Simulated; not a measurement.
Base system: CaS in the rock salt structure (space group Fm-3m, No. 225).

```
CELL_PARAMETERS angstrom
      0.00000     2.85601     2.85601
      2.85601     0.00000     2.85601
      2.85601     2.85601     0.00000
ATOMIC_POSITIONS crystal
  Ca 0.00000 0.00000 0.00000
  S  0.50000 0.50000 0.50000
```

Cartesian axes are those of the cell as printed.

All numbers come from DFT with PBE, PAW potentials and a 420 eV plane-wave cutoff, scalar-relativistic without spin-orbit coupling.

Strains are applied to the cell and any free atomic positions relax; under biaxial strain the out-of-plane vector relaxes too.

One change was made to it. Results:

```json
[
 {"quantity": "volume per atom", "base": "23.30 Å³", "after": "24.25 Å³"},
 {"quantity": "pressure (mean of the normal stresses, compression positive)", "base": "-0.01 GPa", "after": "-1.96 GPa"},
 {"quantity": "valence-band top at Γ (three highest levels, from the VBM)", "base": "0.00, 0.00, 0.00 eV", "after": "0.00, -0.01, -0.01 eV"}
]
```

**Question.** Which change produced these results?
A. biaxial strain −1.00 %, plane normal [001], relaxed out of plane
B. biaxial strain +2.00 %, plane normal [001], relaxed out of plane
C. biaxial strain +1.00 %, plane normal [001], relaxed out of plane
D. biaxial strain −1.50 %, plane normal [001], relaxed out of plane
E. biaxial strain +2.50 %, plane normal [001], relaxed out of plane

**Answer.** E, biaxial strain +2.50 %, plane normal [001], relaxed out of plane. For comparison, the pressure in the other runs: biaxial strain +2.00 %, plane normal [001], relaxed out of plane gives -1.62 GPa; biaxial strain +1.00 %, plane normal [001], relaxed out of plane gives -0.87 GPa; biaxial strain −1.00 %, plane normal [001], relaxed out of plane gives 0.98 GPa; biaxial strain −1.50 %, plane normal [001], relaxed out of plane gives 1.52 GPa.

The levels and masses belong to the bands next to the band gap. No phonon test of stability was made.
